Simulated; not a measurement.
Structures of equal composition on the (115) surface of silicon: 2 pairs of surface atoms bonded, C on one of 6 surface atoms, H on every dangling bond; 2 pairs of surface atoms bonded, C on one of 6 atoms under the surface, H on every dangling bond. The slabs share one bottom face, and each structure is named by its start. These are constructed structures in small cells; real faces may alloy, dewet or reconstruct in larger ones, and not all known structures of the face are among them. Slabs of about 16 Å, each two 1x1 cells in area with one C atom in all (so energies per 1x1 cell are half those per C atom), Fermi-Dirac smearing of 0.025 eV. Bottom of the slabs: built like the top, H on every dangling bond, free. Relaxed from the named starts with such symmetry as they have, on meshes of like density; energies extrapolated to zero smearing; spin only where a row says so; no spin-orbit coupling, no U. Brackets mark spin-polarised runs, whose order is one that fits the cell. Where a second, spin-polarised start was run, the lower counts.

Calculation: PBE (plane waves to 420 eV, PAW).

Problem. Rank these by energy per 1x1 cell (lowest first), as PBE gives it.

Solution. 2 pairs of surface atoms bonded, C on one of 6 surface atoms, H on every dangling bond (0.000 eV, gap 1.20 eV on the mesh), 2 pairs of surface atoms bonded, C on one of 6 atoms under the surface, H on every dangling bond (0.564 eV, gap 1.03 eV on the mesh)
